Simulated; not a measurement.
# By hand: energy of the reaction between neutral defects in SrTiO3 (cubic perovskite, Pm-3m)

Consider the energy of the reaction between neutral defects in SrTiO3 (cubic perovskite, Pm-3m). Reaction: 13 SrTiO3 (cubic perovskite) → cell A + 1/3 cell B + 1/3 cell C. Negative: the products are lower in energy.

A: a supercell of 40 sites of SrTiO3 (cubic perovskite, Pm-3m) with one empty O site amid 2 Ti; partly filled levels (a metallic host or states in the gap) with PBE; spin state with PBE: net moment 0.7 μB a cell.

B: a supercell of 40 sites of SrTiO3 (cubic perovskite, Pm-3m) with one empty Ti site amid 6 O; partly filled levels (a metallic host or states in the gap) with PBE; spin state with PBE: parallel moments, net moment 3.3 μB a cell.

C: a supercell of 40 sites of SrTiO3 (cubic perovskite, Pm-3m) with one empty Sr site amid 12 O; partly filled levels (a metallic host or states in the gap) with PBE; spin state with PBE: run without spin.

The program with PAW potentials; structures come from PBE relaxations, nuclei static, no net charge. The program runs with its default PAW set. Other levels take these structures. The lattices are those relaxed with PBE, so at other levels the solids can be strained, which adds to the spread. Larger cells are relaxed from a start prepared with the learned potential CHGNet, on a coarser mesh till forces fall under 0.03 eV/Å, which some starts already meet. A dispersion term (D3(BJ), or D4 for r2SCAN) was computed beside these levels and is taken off wherever the name lacks it. Spin states are those reached from the starting moments, not proven ground states. The ideal host is held by its symmetry; this phase can be unstable at 0 K, and cells of lower symmetry may take up part of its distortion.

Total energies of the cells in eV, at zero smearing width. They compare only within one column; the weights balance every element.

| cell | atoms | weight | PBE | PBE+D3(BJ) |
|---|---|---|---|---|
| A: SrTiO3:V_O | 39 | +1 | -61465.76413 | -61475.89589 |
| B: SrTiO3:V_Ti | 39 | +1/3 | -59521.71049 | -59531.16843 |
| C: SrTiO3:V_Sr | 39 | +1/3 | -58483.40343 | -58492.80242 |
| SrTiO3 (cubic perovskite) | 40 | −13/8 | -62035.89639 | -62046.26143 |

PBE: (-61465.76413) + 1/3 × (-59521.71049) + 1/3 × (-58483.40343) − 13/8 × (-62035.89639) = 7.530 eV.

PBE+D3(BJ): (-61475.89589) + 1/3 × (-59531.16843) + 1/3 × (-58492.80242) − 13/8 × (-62046.26143) = 7.955 eV.

What follows from the PBE value: Per mole of the reaction as written, 7.530 eV × 96.485 = 726.5 kJ.
